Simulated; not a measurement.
Start of a relaxation of bcc V (1 1 1) on zinc-blende InAs (1 1 1) (film strained to the substrate, faces as cut), prepared with a machine-learned potential:

```xyz
20
Lattice="4.3739 0.0000 0.0976 2.1870 3.7879 0.0743 1.9723 -0.0800 23.1833" Properties=species:S:1:pos:R:3 pbc="T T T"
As     5.6258     1.6526     0.2511
As     2.1419     3.0679     3.6993
As     2.2179     0.2863     7.3287
As     3.5598     1.5468    11.2913
In     4.3243     1.8140     2.8183
In     2.2715     2.8185     6.3845
In     1.4914     0.2338     9.8944
In     5.6816     2.8548    12.7829
V      5.6170     0.3474    14.6183
V      3.4614     1.5927    13.8961
V      3.3732     1.6228    16.2227
V      5.5835     2.8821    15.5037
V      5.5105     2.8948    17.8872
V      5.5327     0.3681    17.0562
V      5.4697     0.3653    19.4909
V      3.3032     1.6335    18.5983
V      3.2505     1.6184    20.9194
V      5.4538     2.8860    20.2568
V      5.4198     2.8478    22.6485
V      5.4254     0.3369    22.0194
```

Computed with PBE (plane waves to 420 eV, PAW). Spin–orbit coupling is left out; the runs are not spin-polarised. Its k-point mesh 8×8×1, Fermi–Dirac width 0.05 eV.

Held fixed: cell quantities a, b, gamma; free forces relaxed under 0.04 eV/Å.

**Question.** What does it relax into, and how much energy is released?

**Answer.** The energy falls by 0.382 eV, and the end has space group P1.

```xyz
20
Lattice="4.3744 0.0005 0.0714 2.1853 3.7863 0.1582 1.8313 0.5120 23.2821" Properties=species:S:1:pos:R:3 pbc="T T T"
As     5.8780     1.1950     0.4217
As     1.4557     3.6302     3.6708
As     1.4073     0.9898     7.1702
As     3.5449     2.1123    11.2665
In     3.6580     2.4005     2.6782
In     1.4193     3.5442     6.3131
In     1.3835     0.8987     9.8380
In     5.7042     3.3226    12.8505
V      5.6730     0.7347    14.6810
V      3.4990     2.0231    13.9375
V      3.4580     1.9406    16.3370
V      5.6564     3.2287    15.5885
V      5.6203     3.1524    18.0417
V      5.6340     0.6532    17.1515
V      5.5954     0.5731    19.6274
V      3.4190     1.8622    18.7960
V      3.3810     1.7860    21.1632
V      5.5801     3.0710    20.5265
V      5.5350     2.9947    22.9740
V      5.5490     0.4920    22.2105
```
